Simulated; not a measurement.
## How far PBE and r2SCAN part for SiO2, O → S

Take SiO2 in the rutile structure (space group P4_2/mnm, No. 136; a = 4.2362 Å, c = 2.6905 Å) as the base.

(Cell as relaxed with PBE.)

Levels (PAW): PBE (420 eV, scalar-relativistic without spin-orbit coupling); r2SCAN (500 eV, scalar-relativistic without spin-orbit coupling).

Each level relaxes its own structure.

```json
[
 {"base": "volume per atom", "PBE": "8.05 Å³", "r2SCAN": "7.79 Å³"},
 {"base": "lattice parameter a", "PBE": "4.236 Å", "r2SCAN": "4.185 Å"},
 {"base": "band gap", "PBE": "5.04 eV", "r2SCAN": "6.51 eV"}
]
```

Perturbation: every O is replaced by S, then cell and atoms are relaxed.

```
quantity                           PBE  r2SCAN
-----------------------------  -------  ------
shortest interatomic distance  2.235 Å     ___
band gap                          zero     ___
```

**Question.** Given the PBE results, estimate those of r2SCAN.

**Answer.** 
- shortest interatomic distance, r2SCAN: 2.222 Å
- band gap, r2SCAN: 0.32 eV

PBE's shortest interatomic distance lies 0.013 Å above r2SCAN's (0.6 %); they disagree on the band gap. Neither level is exact; r2SCAN is the comparison here, not a measurement.

No phonon test of stability was made. As relaxed here, SiS2 is a hypothetical phase, not in the database extracts checked. All final runs are without spin polarisation. The zero or small gap of SiS2 can change with the level of theory.
